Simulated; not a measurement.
```
CELL_PARAMETERS angstrom
      6.52252     0.00000     0.00000
     -3.26126     5.64867     0.00000
      0.00000     0.00000    10.63772
ATOMIC_POSITIONS crystal
  Ga 0.15295 0.34705 0.00937
  Ga 0.16481 0.33519 0.49570
  Ga 0.15295 0.80590 0.00937
  Ga 0.16481 0.82962 0.49570
  Ga 0.69410 0.34705 0.00937
  Ga 0.67038 0.33519 0.49570
  Ga 0.66667 0.83333 0.99969
  Ga 0.66667 0.83333 0.50331
  Ga 0.33333 0.16667 0.24899
  Ga 0.33333 0.16667 0.72234
  Ga 0.33675 0.66837 0.25366
  Ga 0.33095 0.66548 0.74980
  Ga 0.83163 0.16325 0.25366
  Ga 0.83452 0.16905 0.74980
  Ga 0.83163 0.66837 0.25366
  Ga 0.83452 0.66548 0.74980
  N  0.16393 0.33607 0.19493
  N  0.16312 0.33688 0.68065
  N  0.16393 0.82785 0.19493
  N  0.16312 0.82624 0.68065
  N  0.67215 0.33607 0.19493
  N  0.67376 0.33688 0.68065
  N  0.66667 0.83333 0.18800
  N  0.66667 0.83333 0.69121
  N  0.33333 0.16667 0.43754
  P  0.33333 0.16667 0.93256
  N  0.33701 0.66850 0.43845
  N  0.33222 0.66611 0.93890
  N  0.83150 0.16299 0.43845
  N  0.83389 0.16778 0.93890
  N  0.83150 0.66850 0.43845
  N  0.83389 0.66611 0.93890
```

The mixing enthalpy is taken against the end members in the wurtzite type (which need not be the stable form of GaP), relaxed in the same cell and mesh.

Method: PBE (plane waves to 420 eV, PAW). Spin–orbit coupling is left out; PBE gaps are too small against experiment. Its k-point mesh 4×4×2, Fermi–Dirac width 0.01 eV.

Problem. Give the composition and order of this alloy cell, and its volume, bond lengths, mixing enthalpy and gap.

Solution. A 32-atom cell of Ga(N,P) started in the wurtzite structure, site fractions N 0.938, P 0.062, short-range order -0.07 in the first shell of the mixed sites (0 is random, a negative value favours unlike neighbours), space group P3m1 at the end, an ordered arrangement that its symmetry holds.
| Item | Result |
|---|---|
| volume per atom | 12.25 Å³ |
| Ga–N bonds | 1.984 Å on average, from 1.956 to 2.012 (60) |
| Ga–P bonds | 2.206 Å on average, from 2.196 to 2.236 (4) |
| mixing enthalpy per site of the mixed sublattice | 130 meV |
| departure of the mean lattice parameter from Vegard's line | under 0.15 %, inside the noise of the relaxations |
| PBE gap over the mesh and listed points off it | 0.85 eV |
